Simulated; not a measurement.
Worked calculations on one periodic cell of amorphous alumina (Al52O78): Al52O78, 130 atoms, volume 1482.1 Å³, made by an ab initio MD melt-quench and relaxed with DFT. It is a model cell: composition and starting density were chosen by hand, and all elements were melted together. Level of theory: PBE, scalar-relativistic without spin-orbit coupling (plane waves to 420 eV, PAW). Sampling: a 2×2×2 Γ-centred mesh; Fermi-Dirac width 0.02 eV; no spin polarisation. Its volume was relaxed, its shape was free, and it stands at a mean pressure of 0.0 GPa with stress components up to 0.0 GPa; the relaxation ran on the zone centre alone. Its density went from a set 2.97 to 2.97 g/cm³. The cell is small and was quenched far faster than a real film, so it is one sample of the glass.

Total energies at the same level (extrapolated to zero smearing): the glass cell -72380.328 eV at 0.0 GPa; corundum, relaxed, -5569.6090 eV for 10 atoms.

Task: How much energy would crystallisation to that phase release at 0 K?

Result: Per atom: -72380.328/130 − (-5569.6090/10) = -556.7718 − (-556.9609) = +0.1891 eV. A formula unit has 5 atoms, so this is 5 × 0.1891 = 0.946 eV, or 91 kJ/mol (1 eV = 96.485 kJ/mol). Read it as an upper bound for a slowly cooled glass; no measured value is set beside it.

Task: Count formal charges (Al +3, O -2). What does the count lead one to expect at the Fermi level, and what does the calculation give?

Result: 52 × (+3) + 78 × (-2) = 0. The charges balance, so the anion-derived valence states can be full and a gap can open. On this mesh the highest filled and lowest empty level lie 2.85 eV apart; localised defect or tail levels set that (at the zone centre the more localised edge state sits most on one O atom with neighbours Al 1.69 Å, Al 1.75 Å), and the nearest spread-out levels lie 3.9 eV apart.

Four energies for an added electron at PBE on the zone centre alone (charged cells in a uniform background, spin-polarised): neutral at the neutral geometry -72380.178 eV; charged at the neutral geometry -72372.143 eV; charged and relaxed -72372.164 eV; neutral at the charged geometry -72380.151 eV.

Task: Find the two relaxation energies and their sum, the reorganisation energy.

Result: On charging: -72372.143 − (-72372.164) = 0.021 eV. On discharging: -72380.151 − (-72380.178) = 0.027 eV. The sum is 0.048 eV. The carrier's level spreads over 94 of the 130 atoms' worth, more than a fifth of the atoms or a third of the atoms of its main element (six at least), and the sum is small, so it counts as a band carrier, whose relaxation energy shrinks as the cell grows. PBE's self-interaction favours spread-out carriers, so a hybrid can localise more.

Four energies for a hole at PBE on the zone centre alone (charged cells in a uniform background, spin-polarised): neutral at the neutral geometry -72380.178 eV; charged at the neutral geometry -72385.040 eV; charged and relaxed -72385.316 eV; neutral at the charged geometry -72379.085 eV.

Task: Find the two relaxation energies and their sum, the reorganisation energy.

Result: On charging: -72385.040 − (-72385.316) = 0.276 eV. On discharging: -72379.085 − (-72380.178) = 1.093 eV. The sum is 1.369 eV. The carrier's level spreads over 3 of the 130 atoms' worth, so it counts as localised, most on one O atom with neighbours Al 1.77 Å, Al 1.86 Å, Al 2.11 Å (neutral geometry). The values are uncorrected: the image energy of a point charge in this cell, 2.84 × 14.40 / (2 × 11.4) = 1.8 eV before screening, is screened by electrons alone at the fixed geometry and by ions too after relaxing, and the carrier can be spread before it relaxes, so each term can be off by up to that value times 1/ε∞, some tenths of an eV. PBE's self-interaction favours spread-out carriers, so a hybrid can localise more.
